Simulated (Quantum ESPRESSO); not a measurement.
Input and output of a self-consistent single point for MnAs (P6_3/mmc, 4 atoms in the cell) (Quantum ESPRESSO).

Method: PBE, GBRV 1.5 ultrasoft (PBE) pseudopotentials (plane waves; Quantum ESPRESSO).

The change in words: lattice scaled by 0.98. Reference geometry:
```
CELL_PARAMETERS angstrom
      3.70738     0.00000     0.00000
     -1.85369     3.21069     0.00000
      0.00000     0.00000     5.65507
ATOMIC_POSITIONS crystal
  Mn 0.00000 0.00000 0.00000
  Mn 0.00000 0.00000 0.50000
  As 0.66667 0.33333 0.75000
  As 0.33333 0.66667 0.25000
```
Moments meant for the start (each program seeds them in its own way; μB, in the order of the atoms Mn Mn As As): 4.0 4.0 0.0 0.0.

Reference input (self-consistent single point, DFT, PBE, plane waves, GBRV 1.5 ultrasoft (PBE) pseudopotentials): ecutwfc = 50 Ry; ecutrho = 400 Ry; occupations = smearing; smearing = fd; degauss = 0.0073499 Ry; nspin = 2; potentials = {Mn: mn_pbe_v1.5.uspp.F.UPF, As: as_pbe_v1.uspp.F.UPF}; K_POINTS = automatic 7 7 4 0 0 0; conv_thr = 1e-11 Ry; mixing_beta = 0.3. This run's input differs from it in these lines:

```diff
@@ -11,4 +11,4 @@
   ibrav = 4
-  A = 3.70738200
-  C = 5.65506600
+  A = 3.63323403
+  C = 5.54196500
   nat = 4
@@ -32,5 +32,5 @@
 Mn    0.00000000    0.00000000    0.00000000
-Mn    0.00000000    0.00000000    0.76267646
-As    0.50000000    0.28867514    1.14401470
-As    0.00000000    0.57735027    0.38133823
+Mn    0.00000000    0.00000000    0.76267658
+As    0.50000000    0.28867514    1.14401487
+As    0.00000000    0.57735027    0.38133829
 K_POINTS automatic
```

Output, abridged:

```
     Self-consistent Calculation

     iteration #  1     ecut=    50.00 Ry     beta= 0.30

---- Real-time Memory Report at c_bands before calling an iterative solver
           236 MiB given to the printing process from OS
            95 MiB allocation reported by mallinfo(arena+hblkhd)
------------------

     total energy              =    -502.35675673 Ry
     estimated scf accuracy    <       2.37968076 Ry

     total magnetization       =     6.00 Bohr mag/cell
     absolute magnetization    =     6.41 Bohr mag/cell

     iteration #  2     ecut=    50.00 Ry     beta= 0.30

   [... lines left out ...]
     absolute magnetization    =     6.40 Bohr mag/cell

     iteration # 21     ecut=    50.00 Ry     beta= 0.30

---- Real-time Memory Report at c_bands before calling an iterative solver
           323 MiB given to the printing process from OS
           138 MiB allocation reported by mallinfo(arena+hblkhd)
------------------

     Magnetic moment per site  (integrated on atomic sphere of radius R)
     atom   1 (R=0.285)  charge= 13.3220  magn=  2.8572
     atom   2 (R=0.285)  charge= 13.3220  magn=  2.8572
     atom   3 (R=0.285)  charge=  2.8924  magn= -0.1120
     atom   4 (R=0.285)  charge=  2.8924  magn= -0.1120
     End of self-consistent calculation

     the Fermi energy is    12.2693 ev

!    total energy              =    -503.03137945 Ry
     estimated scf accuracy    <          5.7E-13 Ry
     smearing contrib. (-TS)   =      -0.00656788 Ry
     internal energy E=F+TS    =    -503.02481158 Ry

     total magnetization       =     5.69 Bohr mag/cell
     absolute magnetization    =     6.40 Bohr mag/cell

     convergence has been achieved in  21 iterations

     Forces acting on atoms (cartesian axes, Ry/au):

     atom    1 type  1   force =     0.00000000   -0.00000000    0.00000000
   [... zero for the other atoms too ...]

     Total force =     0.000000     Total SCF correction =     0.000000

          total   stress  (Ry/bohr**3)                   (kbar)     P=       11.48
   0.00010221   0.00000000   0.00000000           15.04        0.00        0.00
   0.00000000   0.00010221  -0.00000000            0.00       15.04       -0.00
   0.00000000  -0.00000000   0.00002969            0.00       -0.00        4.37

   JOB DONE.
```

The run converged in 21 iterations. Against the reference run the free energy falls by 3.9 meV/atom, the pressure goes from -2.56 to 1.15 GPa and the size of the net moment goes from 1.56 to 1.42 μB/atom.

The starting cell comes from a database of computed structures (which also holds hypothetical and non-ambient phases and stackings), without a prior relaxation at this level. Its lattice was rescaled by a random factor within 2.5 % of one. For this run, on top of that: lattice scaled by 0.98. The magnetic order is the one reached from the typed start; others were not searched systematically.

Cost on one core of a shared machine: roughly 90 s.
